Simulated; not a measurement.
Cell and atoms of liquid or glassy (it is in mid-quench) Ti20Al18C12: The frame is taken from the quench, at a set temperature of 2392 K (mean kinetic temperature of the ramp that ends there 2498 K), run with the CHGNet potential and a short-range wall. The volume is set by the preparation, not predicted. It is a model cell: composition and starting density were chosen by hand, and all elements were melted together. Levels lie close to the Fermi energy in this frame, and no moments were tried. The stretch lasted under a few ps.

```
Al9Ti10C6
1.0
    8.88062     0.00000     0.00000
    0.00000     8.88062     0.00000
    0.00000     0.00000     8.88062
Ti Al C
20 18 12
Cartesian
  2.70027   8.28014   5.70297
  8.56446   5.01288   1.94279
  8.77067   4.72215   4.58089
  8.36068   7.37188   0.59291
  0.47121   7.28771   3.92744
  6.81096   0.89862   0.33157
  8.42051   4.79113   7.99358
  3.70145   2.15071   0.68399
  2.28258   3.70873   2.95655
  5.32025   4.87031   3.23841
  7.23433   8.38681   2.77174
  0.00277   1.85785   1.84086
  1.55636   0.39806   0.30854
  3.08023   0.49210   2.72251
  2.44628   6.58691   7.78363
  0.13111   7.02058   6.57374
  2.47940   6.59454   1.91395
  8.75433   1.91450   7.34625
  1.65698   3.83968   0.12411
  5.46695   5.88900   0.59438
  2.44815   1.57597   6.91789
  6.92029   6.53097   4.74099
  7.28180   2.73328   4.11778
  4.38963   8.42864   8.75682
  4.86932   7.59554   2.40175
  7.51033   0.09667   5.65598
  3.98444   3.83595   7.28040
  1.88814   3.97806   6.45372
  5.12865   8.39191   4.75249
  2.72054   5.83210   4.69802
  1.06019   1.20351   4.85274
  5.68274   1.49351   2.78710
  5.14526   1.18698   6.41907
  6.61774   3.36018   6.84254
  6.29099   3.25845   1.34741
  4.68846   5.99251   6.16653
  3.38754   2.08448   4.75643
  6.50484   7.34885   7.52276
  6.75811   6.01984   2.13246
  0.19809   8.57054   7.69747
  4.11837   4.11252   4.70775
  3.76838   4.18132   0.25026
  1.28024   8.41137   2.24515
  7.83645   6.52322   2.94006
  0.90461   6.02923   0.30382
  1.52489   5.36881   3.26841
  8.18635   3.17085   0.19413
  2.09416   2.03459   1.43779
  1.61405   8.62473   7.31883
  3.88070   4.60481   1.69764
```

Level of theory: PBE, scalar-relativistic without spin-orbit coupling (plane waves to 420 eV, PAW). Sampling: one k-point at (1/4, 1/4, 1/4); Fermi-Dirac width 0.1 eV; no spin polarisation. One k-point is coarse where levels lie close to the Fermi energy, as here: forces can move by some tenths of an eV/Å on a denser mesh.

Problem. What static pressure (without the ions' kinetic part) does the frame have on this sampling and cutoff?

Solution. 7.15 GPa

Problem. What forces act on the atoms?

Solution. 
```
atom     Fx     Fy     Fz
----  -----  -----  -----
Ti1    1.82  -0.53  -0.82
Ti2    1.99  -3.35  -1.19
Ti3    0.96  -0.37   0.84
Ti4    0.62   1.04   1.26
Ti5    2.84   0.89  -1.82
Ti6   -0.11  -0.07  -1.43
Ti7   -0.47   1.26  -1.03
Ti8    5.50   0.27  -1.24
Ti9    2.44  -2.37  -0.01
Ti10  -1.58  -1.38   1.05
Ti11  -0.06   2.33   0.66
Ti12   0.38   0.12   1.03
Ti13   0.20  -0.58   1.35
Ti14  -2.34   0.20   0.77
Ti15   0.64  -1.90   0.85
Ti16   1.07  -1.37  -0.69
Ti17  -0.88  -0.50  -1.54
Ti18  -0.19   0.66   0.73
Ti19   0.06  -1.01   0.94
Ti20  -0.59  -1.83  -0.92
Al21   0.82   0.60   2.89
Al22  -0.35  -0.14   1.81
Al23   0.47  -0.32   0.27
Al24  -0.94  -0.04   0.10
Al25  -0.04  -0.53  -0.30
Al26   0.25   0.97  -0.42
Al27   2.85  -0.59   0.20
Al28  -3.81   0.67  -2.13
Al29  -0.09  -0.60  -1.32
Al30  -0.01  -0.11   0.22
Al31  -2.13   0.66  -1.89
Al32  -2.18  -0.61   0.07
Al33   0.53   0.80   2.69
Al34  -0.90   0.10  -0.67
Al35   1.18   1.46  -1.63
Al36   0.68   0.18  -0.26
Al37   2.12   1.46  -0.81
Al38   0.05  -0.01  -0.33
C39    0.38   2.75  -0.35
C40   -1.41   1.64   1.87
C41   -1.18   0.22   0.37
C42    0.06   3.00   2.46
C43   -0.90  -0.23  -0.46
C44   -0.94  -0.98  -0.66
C45    0.81  -2.00  -0.25
C46   -3.51   2.35   0.19
C47    0.11  -1.30   1.55
C48   -3.00   1.16   2.01
C49   -1.39  -1.14  -1.75
C50    0.18  -0.96  -2.30
```
(forces in eV/Å)
